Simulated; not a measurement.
Consider the formation energy of CsZnH3 (P4/mbm) from the elements. Reaction: Zn (hcp) + Cs (bcc) + 3/2 H2 (gas) → CsZnH3 (P4/mbm). Negative: the products are lower in energy. The value is per atom of the solid.

CsZnH3 (P4/mbm), 20 atoms in the cell; this is a structure built by hand that this text hasn't matched to a measured one, k-point mesh 6×6×5 on the run's own vectors.
```xyz
20
Lattice="0.0000 0.0000 6.2261 6.2255 0.0000 0.0000 0.0000 8.4073 0.0000" Properties=species:S:1:pos:R:3 pbc="T T T"
Cs     0.0002     2.1018     0.0005
Cs     6.2253     6.3055     6.2256
Cs     3.1126     6.3055     3.1135
Cs     3.1129     2.1018     3.1126
Zn     3.1127     4.2037     0.0000
Zn     0.0000     4.2037     3.1131
Zn     0.0000     0.0000     3.1131
Zn     3.1127     0.0000     0.0000
H      5.0710     0.0002     1.9581
H      1.1545     8.4072     4.2680
H      4.2672     8.4072     5.0711
H      1.9583     0.0002     1.1550
H      1.9583     4.2035     1.1550
H      4.2672     4.2038     5.0711
H      1.1545     4.2038     4.2680
H      5.0710     4.2035     1.9581
H      6.2252     2.1018     3.1136
H      0.0003     6.3055     3.1125
H      3.1130     6.3055     0.0006
H      3.1125     2.1018     6.2255
```

Zn (hcp, P6₃/mmc), 2 atoms in the cell, k-point mesh 30×30×12 on the run's own vectors. Conventional cell: a = b = 2.647 Å, c = 5.019 Å, α = β = 90.00°, γ = 120.00°.

Cs (bcc, Im-3m), 1 atom in the cell, k-point mesh 14×14×14 on the run's own vectors. Conventional cell: a = 6.155 Å, b = 6.155 Å, c = 6.155 Å, α = 90.00°, β = 90.00°, γ = 90.00°.

An isolated H2 molecule (singlet) in a box of 11 × 11 × 13 Å.

All numbers come from an electronic-structure code, plane waves with PAW, the program's default PAW set, cutoff 420 eV, 500 eV for r2SCAN. The structures are at rest with PBE; other levels are single points on them. HSE06 runs on coarser k-point meshes, mended by the PBE difference between the two meshes. Some cells are metallic or hold partly filled levels, where a hybrid on a coarse mesh is less sure. Neutral cells; Fermi-Dirac smearing of at most 0.10 eV in the solids, energies taken to zero width. The lattices are those relaxed with PBE, so at other levels the solids can be strained, which adds to the spread. Larger cells are relaxed on a coarser mesh till forces fall under 0.03 eV/Å, which some starts already meet. A dispersion term (D3(BJ), or D4 for r2SCAN) was computed beside these levels and is taken off wherever the name lacks it. Static lattices, no vibrational contributions. Cells are local rest points, mostly with their start's symmetry. The runs are scalar-relativistic, without spin-orbit coupling.

What value does r2SCAN give?

-0.08 eV/atom, for Zn (hcp) + Cs (bcc) + 3/2 H2 (gas) → CsZnH3 (P4/mbm).

How does the value move with the functional?


| Functional | value (eV/atom) | less r2SCAN |
|---|---|---|
| HSE06 | -0.03 | 0.05 |

The levels shown span 0.05 eV/atom, from r2SCAN (-0.08) to HSE06 (-0.03).
